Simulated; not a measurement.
Starting structure for a 2x2 cell of the 1x1 (100) surface of fcc Ir (the real clean face reconstructs), relaxed from a rattled start.

```
CELL_PARAMETERS angstrom
      5.47440     0.00000     0.00000
      0.00000     5.47440     0.00000
      0.00000     0.00000    25.00000
ATOMIC_POSITIONS crystal
  Ir 0.25000 0.25000 0.38691
  Ir 0.25000 0.75000 0.38691
  Ir 0.75000 0.25000 0.38691
  Ir 0.75000 0.75000 0.38691
  Ir 0.00000 0.00000 0.46035
  Ir 0.00000 0.50000 0.46035
  Ir 0.50000 0.00000 0.46035
  Ir 0.50000 0.50000 0.46035
  Ir 0.22524 0.23275 0.53930
  Ir 0.24614 0.75195 0.54008
  Ir 0.76934 0.23984 0.53889
  Ir 0.76866 0.75591 0.54097
  Ir 0.99531 0.98495 0.61342
  Ir 0.00100 0.48879 0.61172
  Ir 0.49934 0.99137 0.61289
  Ir 0.50087 0.50033 0.61207
```

Computed with PBE (plane waves to 420 eV, PAW).

Model: 16-atom slab, 5.7 Å thick at the start (thin: gaps and levels are the slab's own), 5x5x1 mesh, Fermi-Dirac 0.1 eV, dipole correction, 8 atoms held, the rest relaxed; no spin, no spin-orbit, no U. Held atoms (counted from 1): 1, 2, 3, 4, 5, 6, 7, 8.

Which atoms move most when this structure relaxes, how far, and what energy is gained?

the energy falls by 0.55 eV. Moves over a fifth of the largest (Å, atoms counted from 1):

| atom | Δx | Δy | Δz |
|---|---|---|---|
| Ir9 | 0.14 | 0.09 | 0.01 |
| Ir11 | -0.11 | 0.06 | 0.02 |
| Ir12 | -0.10 | -0.03 | -0.04 |
| Ir13 | 0.03 | 0.08 | -0.01 |
| Ir14 | -0.01 | 0.06 | 0.03 |
| Ir15 | 0.00 | 0.05 | 0.00 |

Path of the relaxation:

| step | E − E_final (eV) | largest force component (eV/Å) |
|---|---|---|
| 1 | 0.549 | 2.841 |
| 2 | 0.068 | 0.696 |
| 3 | 0.001 | 0.071 |
| 4 | 0.000 | 0.009 |
